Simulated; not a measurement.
Base system: BaTe in the rock salt structure (space group Fm-3m, No. 225; a = 7.064 Å). Axes: x, y, z lie along the cube axes.

Level of theory: plane-wave PAW DFT at the PBE level (unnamed code 420 eV), spin-orbit coupling left out.

For the base:

- Valence-band top at Γ = 0.00, 0.00, 0.00 eV

One thing is altered: biaxial strain +0.83 %, plane normal [111], relaxed out of plane (Cartesian); in-plane vectors clamped, the third vector and the atoms free.

### Question
Predict the new out-of-plane strain and valence-band top at Γ.

### Answer
The out-of-plane strain comes out as -0.80 %; the valence-band top at Γ (three highest levels, from the VBM) goes from 0.00, 0.00, 0.00 eV to 0.00, -0.05, -0.05 eV.

Spin-orbit coupling, missing from the scalar runs, can matter with Te. The levels and masses belong to the bands next to the band gap. Whether these cells are dynamically stable was not tested.
